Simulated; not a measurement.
## A series of runs on ZnGeN2 (Pna2_1, 16 atoms in the cell)

```
CELL_PARAMETERS angstrom
      5.49751     0.00000     0.00000
      0.00000     6.48806     0.00000
      0.00000     0.00000     5.23590
ATOMIC_POSITIONS crystal
  Zn 0.58333 0.87544 0.99931
  Zn 0.41667 0.12456 0.49931
  Zn 0.91667 0.37544 0.49931
  Zn 0.08333 0.62456 0.99931
  Ge 0.07680 0.12541 0.00026
  Ge 0.92320 0.87459 0.50026
  Ge 0.42320 0.62541 0.50026
  Ge 0.57680 0.37459 0.00026
  N  0.59769 0.85963 0.39243
  N  0.40231 0.14037 0.89243
  N  0.90231 0.35963 0.89243
  N  0.09769 0.64037 0.39243
  N  0.56613 0.39008 0.35900
  N  0.43387 0.60992 0.85900
  N  0.93387 0.89008 0.85900
  N  0.06613 0.10992 0.35900
```

Base run A: PBE, PAW files, self-consistent single point.

Its settings: kpoints.mp_grid.grid = 3 3 3; hamiltonian.xc = pbe; hamiltonian.pseudopotentials = {kind: paw} (the program's default PAW files); scf.occupations.method = fixed.

The starting cell comes from a database of computed structures (which also holds hypothetical and non-ambient phases and stackings), without a prior relaxation at this level. Its lattice was rescaled by a random factor within 2.5 % of one. The program's pressure includes its estimate of the finite-basis (Pulay) stress.

Runs:
- B: hamiltonian.xc: pbe → lda [LDA (PW92)]
- C: hamiltonian.xc: pbe → pbesol [PBEsol]
- D: hamiltonian.xc: pbe → rpbe [RPBE]
- E: hamiltonian.xc: pbe → revpbe [revPBE]
- F: hamiltonian.xc: pbe → blyp [BLYP]
- G: hamiltonian.xc: pbe → r2scan [r2SCAN]

```
run  pressure (GPa)  largest force (eV/Å)  gap on the mesh (eV)
---  --------------  --------------------  --------------------
A              0.98                 0.088                 1.702
B            -10.22                 0.081                 1.715
C               [?]                 0.102                 1.656
D              5.05                 0.076                 1.744
E               [?]                 0.080                 1.731
F               [?]                 0.098                 1.783
G             -5.14                 0.122                 2.093
```

**Question.** Some entries are withheld; supply them.

**Answer.** 
- C, pressure (GPa): -5.06
- E, pressure (GPa): 3.95
- F, pressure (GPa): 6.64

Keys are those of the program.
